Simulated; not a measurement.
## Worked sum: formation energy of Bi49Sb5 (P1) from the elements

This concerns the formation energy of Bi49Sb5 (P1) from the elements. Reaction: 5 Sb (R-3m) + 49 Bi (R-3m) → Bi49Sb5 (P1). A negative value means that the right-hand side lies lower. The value is per atom of the solid.

Bi49Sb5 (P1), 54 atoms in the cell; a model of the Bi–Sb alloy with one chosen placement of 5 Sb atoms in a supercell of rhombohedral Bi, not an ordered compound known by this formula. The relaxed cell has a volume of 1845.15 Å³.

The program with PAW potentials; structures come from PBE+D3(BJ) relaxations, nuclei static, no net charge. The program runs with its default PAW set. Other levels take these structures. The lattices are those relaxed with PBE+D3(BJ), so at other levels the solids can be strained. Larger cells are relaxed from a start prepared with the learned potential CHGNet, on a coarser mesh till forces fall under 0.03 eV/Å, which some starts already meet. A dispersion term (D3(BJ), or D4 for r2SCAN) was computed beside these levels and is taken off wherever the name lacks it. The runs are scalar-relativistic, without spin-orbit coupling.

Total energies of the cells in eV, at zero smearing width. They compare only within one column; the weights balance every element.

```csv
cell,atoms,weight,PBE
Bi49Sb5 (P1),54,+1,-639852.48193
Sb (R-3m),2,−5/2,-12968.94993
Bi (R-3m),2,−49/2,-24793.06749
```

PBE: (-639852.48193) − 5/2 × (-12968.94993) − 49/2 × (-24793.06749) = 0.046 eV; dividing by 54 atoms gives 0.00 eV/atom.

What follows from the PBE value: At 0.00 eV/atom, this arrangement lies level with the separate elements. The sign of so small a remainder isn't settled, since the cells were run with different k-meshes and smearing widths.
